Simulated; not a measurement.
The parent structure is PbO$_{2}$ in the rutile structure (space group P4_2/mnm, No. 136; a = 4.998 Å, c = 3.411 Å). Axes: x, y, z lie along a, b, c of the conventional cell.

Computed with an electronic-structure code, PBEsol, PAW, cutoff 420 eV, spin-orbit coupling left out.

Now apply this change: every lattice vector is stretched by 2.40 %; the atoms relax in the strained cell.

**Question.** Predict the stress tensor and what it implies for the stiffness.

**Answer.** Stress of the strained cell less that of the base (GPa, compression positive):
```
   -7.1     0.0     0.0
    0.0    -7.1     0.0
    0.0     0.0    -9.9
```

Then B = −ΔP/(ΔV/V₀) with ΔV/V₀ = 0.0737 gives secant stiffness values (nonlinear terms included at this strain): B (at held cell shape, above the free-shape value) ≈ 109 GPa.

As a check, the harmonic strain energy −½ V₀ Δσ:ε is 26 meV/atom; the computed energy rise is 28 meV/atom.

The mesh was chosen for an insulator and is coarse for the gapless case. No phonon test of stability was made. All final runs are without spin polarisation.
